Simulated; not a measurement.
rock salt NaCl, (110) cell, on its own PBE lattice.

```yaml
crystal:
  lattice:
    - [4.02854, 0.00000, 0.00000]
    - [0.00000, 5.69721, 0.00000]
    - [0.00000, 0.00000, 4.02854]
  atoms:
    - { symbol: Na, position: [0.00000, 0.00000, 0.00000] }
    - { symbol: Cl, position: [0.00000, 0.50000, 0.00000] }
    - { symbol: Na, position: [0.50000, 0.50000, 0.50000] }
    - { symbol: Cl, position: [0.50000, 0.00000, 0.50000] }
```

Values marked by level come from PBE (plane waves to 420 eV, PAW); HSE06 (plane waves to 420 eV, PAW). Geometries and values that name no level are of the first. No spin–orbit coupling; PBE gaps are too small against experiment. Its k-point mesh 8×6×8, Fermi–Dirac width 0.01 eV. HSE06 ran on meshes of its own (5×4×5); its edges and gaps are taken over the mesh and over extra points off it, mostly where PBE has its edges.

All levels ran on one geometry.

| level | mesh | gap (eV) | valence edge over the mean potential (eV) | conduction edge (eV) |
|---|---|---|---|---|
| PBE | 8×6×8 | 4.99 | -1.15 | 3.85 |
| HSE06 | 5×4×5 | 6.36 | -2.14 | 4.22 |
